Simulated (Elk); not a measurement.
## Elk run on ZrN (Fm-3m, 2 atoms in the cell): self-consistent single point

Method: PBEsol, all-electron FP-LAPW, Elk's shipped species files, default APW+lo basis run with Elk 10.2.4.

Input:

```
tasks
  0

xctype
  22

rgkmax
  7.0

rmtscf
  0.93

stype
  1

swidth
  0.00367493

avec
    0.0000000000    4.3537419083    4.3537419083
    4.3537419083    0.0000000000    4.3537419083
    4.3537419083    4.3537419083    0.0000000000

sppath
  'species/'

atoms
  2   : nspecies
  'Zr.in'   : spfname
  1   : natoms; atposl, bfcmt below
  0.5000000000  0.5000000000  0.5000000000    0.0 0.0 0.0
  'N.in'   : spfname
  1   : natoms; atposl, bfcmt below
  0.0000000000  0.0000000000  0.0000000000    0.0 0.0 0.0

ngridk
  12 12 12
```

Output (repeated stretches shortened):

```
│ Elk code version 10.2.4 │

All units are atomic (Hartree, Bohr, etc.)

│ Ground-state run starting from atomic densities │

Lattice vectors :
   0.000000000       4.353741908       4.353741908
   4.353741908       0.000000000       4.353741908
   4.353741908       4.353741908       0.000000000

Unit cell volume      :    165.0509531
Brillouin zone volume :    1.502870530

Muffin-tin inner radius fraction :   0.1000000000E-01

Nuclei treated as point charges

Species :    1 (Zr)
 parameters loaded from : Zr.in
 name : zirconium
 nuclear charge    :   -40.00000000
 electronic charge :    40.00000000
 atomic mass :    166291.1791
 muffin-tin radius :    2.418000000
 number of radial points in muffin-tin :    597
 atomic positions (lattice), magnetic fields (Cartesian) :
   1 :   0.00000000  0.00000000  0.00000000    0.00000000  0.00000000  0.00000000

Species :    2 (N)
 parameters loaded from : N.in
 name : nitrogen
 nuclear charge    :   -7.000000000
 electronic charge :    7.000000000
 atomic mass :    25532.65214
 muffin-tin radius :    1.674000000
 number of radial points in muffin-tin :    297
 atomic positions (lattice), magnetic fields (Cartesian) :
   1 :   0.50000000  0.50000000  0.50000000    0.00000000  0.00000000  0.00000000

Total number of atoms per unit cell :    2

Spin treatment :
 spin-unpolarised

Number of Bravais lattice symmetries :   48
Number of crystal symmetries         :   48
Crystal has inversion symmetry
Real symmetric eigensolver will be used

k-point grid :     12    12    12
k-point offset :    0.000000000       0.000000000       0.000000000
k-point set is reduced with full crystal symmetry group
Total number of k-points :       72

Muffin-tin radius times maximum |G+k| :    7.000000000
 using average radius
Maximum |G+k| for APW functions       :    3.421309873
Maximum (1/2)|G+k|²                   :    5.852680623
Maximum |G| for potential and density :    12.00000000
 potential will be trimmed for |G| > 2 gkmax
Constant for pseudocharge density :    7
Radial integration step length :    4

G-vector grid sizes :     24    24    24
Number of G-vectors :     4909

Maximum angular momentum used for
 APW functions                      :    8
 outer part of muffin-tin           :    6
 inner part of muffin-tin           :    1

Total nuclear charge    :   -47.00000000
Total core charge       :    30.00000000
Total valence charge    :    17.00000000
Total excess charge     :    0.000000000
Total electronic charge :    47.00000000

Effective Wigner radius, rₛ :   0.9429250854

Number of empty states         :    8
Total number of valence states :   17
Total number of core states    :   30

Total number of local-orbitals :   18

Exchange-correlation functional :     22     0     0
 PBEsol, Phys. Rev. Lett. 100, 136406 (2008)
 gradient requirement :    1
 generalised gradient approximation (GGA)

Smearing type :    1
 Methfessel-Paxton order 1, Phys. Rev. B 40, 3616 (1989)
Smearing width :   0.3674930000E-02
Effective electronic temperature (K) :    1160.451112

Mixing type :    3
 Broyden mixing, J. Phys. A: Math. Gen. 17, L317 (1984)

Kohn-Sham potential initialised from atomic data

│ Self-consistent loop started │
│ Loop number : 1 │
 total energy                :     -3652.25390179
│ Loop number : 2 │
 total energy                :     -3652.36318587
RMS change in Kohn-Sham potential (target) :    1.884897981     (  0.1000000000E-05)
Absolute change in total energy (target)   :   0.1092840752     (  0.1000000000E-03)
│ Loop number : 3 │
 total energy                :     -3652.25824038
RMS change in Kohn-Sham potential (target) :    1.850005116     (  0.1000000000E-05)
Absolute change in total energy (target)   :   0.7762446598E-01 (  0.1000000000E-03)
│ Loop number : 4 │
 total energy                :     -3652.29723833
RMS change in Kohn-Sham potential (target) :   0.9009439070     (  0.1000000000E-05)
Absolute change in total energy (target)   :   0.1959183342E-01 (  0.1000000000E-03)
│ Loop number : 5 │
 total energy                :     -3652.16919544
RMS change in Kohn-Sham potential (target) :   0.3051486177     (  0.1000000000E-05)
Absolute change in total energy (target)   :   0.1231449300     (  0.1000000000E-03)
│ Loop number : 6 │
 total energy                :     -3651.96658994
RMS change in Kohn-Sham potential (target) :   0.8503177241E-01 (  0.1000000000E-05)
Absolute change in total energy (target)   :   0.2333917395     (  0.1000000000E-03)
│ Loop number : 7 │
 total energy                :     -3651.93404460
RMS change in Kohn-Sham potential (target) :   0.2507700213E-01 (  0.1000000000E-05)
Absolute change in total energy (target)   :   0.9089327558E-01 (  0.1000000000E-03)
│ Loop number : 8 │
 total energy                :     -3651.90603677
RMS change in Kohn-Sham potential (target) :   0.5957917418E-02 (  0.1000000000E-05)
Absolute change in total energy (target)   :   0.5073114764E-01 (  0.1000000000E-03)
│ Loop number : 9 │
 total energy                :     -3651.93888143
RMS change in Kohn-Sham potential (target) :   0.3037425123E-02 (  0.1000000000E-05)
Absolute change in total energy (target)   :   0.2016187837E-01 (  0.1000000000E-03)
│ Loop number : 10 │
 total energy                :     -3651.92887129
RMS change in Kohn-Sham potential (target) :   0.3350910865E-03 (  0.1000000000E-05)
Absolute change in total energy (target)   :   0.4969671183E-02 (  0.1000000000E-03)
│ Loop number : 11 │
 total energy                :     -3651.93128915
RMS change in Kohn-Sham potential (target) :   0.4623361290E-03 (  0.1000000000E-05)
Absolute change in total energy (target)   :   0.1175443239E-02 (  0.1000000000E-03)
│ Loop number : 12 │
 total energy                :     -3651.93130220
RMS change in Kohn-Sham potential (target) :   0.8608256743E-04 (  0.1000000000E-05)
Absolute change in total energy (target)   :   0.3069098934E-03 (  0.1000000000E-03)
│ Loop number : 13 │
 total energy                :     -3651.93139288
RMS change in Kohn-Sham potential (target) :   0.1144290850E-04 (  0.1000000000E-05)
Absolute change in total energy (target)   :   0.1674031273E-03 (  0.1000000000E-03)
│ Loop number : 14 │
 total energy                :     -3651.93129345
RMS change in Kohn-Sham potential (target) :   0.3846907730E-05 (  0.1000000000E-05)
Absolute change in total energy (target)   :   0.5757799636E-04 (  0.1000000000E-03)
│ Loop number : 15 │
 total energy                :     -3651.93125126
RMS change in Kohn-Sham potential (target) :   0.1901408747E-05 (  0.1000000000E-05)
Absolute change in total energy (target)   :   0.5658720738E-04 (  0.1000000000E-03)
│ Loop number : 16 │
 total energy                :     -3651.93124636
RMS change in Kohn-Sham potential (target) :   0.2805344799E-06 (  0.1000000000E-05)
Absolute change in total energy (target)   :   0.1904383862E-04 (  0.1000000000E-03)
Convergence targets achieved

│ Loop number : 17 │

Energies :
 Fermi                       :     0.465358700908
 sum of eigenvalues          :     -2151.69803157
 electron kinetic            :      3770.79470286
 core electron kinetic       :      3691.57845931
 Coulomb                     :     -7303.66838702
 Coulomb potential           :     -5766.27270380
 nuclear-nuclear             :     -386.271698237
 electron-nuclear            :     -8068.52067376
 Hartree                     :      1151.12398498
 Madelung                    :     -4420.53203512
 xc potential                :     -156.220030629
 exchange                    :     -116.456779569
 correlation                 :     -2.60078672481
 total energy                :     -3651.93125045

Density of states at Fermi energy :    2.772987581
 (states/Hartree/unit cell)

Estimated indirect band gap :   0.5991038609E-02
 from k-point     18 to k-point     55
Estimated direct band gap   :   0.2176851234E-01
 at k-point     18

Charges :
 core                        :    30.00000000
 valence                     :    17.00000000
 interstitial                :    3.219789928
 muffin-tins (core leakage)
  species :    1 (Zr)
   atom    1                 :    37.62168694     (  0.1054877643E-04)
  species :    2 (N)
   atom    1                 :    6.158523134     (  0.7223915404E-06)
 total in muffin-tins        :    43.78021007
 total calculated charge     :    47.00377665
 total charge                :    47.00000000
 error                       :   0.3776645285E-02

│ Self-consistent loop stopped │
```

The run converged in 17 iterations. The count includes the last loop, which Elk runs after its targets are met.

The starting cell comes from a database of computed structures (which also holds hypothetical and non-ambient phases and stackings), without a prior relaxation at this level. Its lattice was rescaled by a random factor within 2.5 % of one. Values depend on the basis (sphere radii, cutoffs, local orbitals), which need not be converged. The log's line on a gap gives a spacing of levels on this mesh, which the program prints for metals too. ZrN is a metal. Here that spacing is wider than the smearing, so the printed density of states at the Fermi energy is an artefact of the mesh, and far too low.
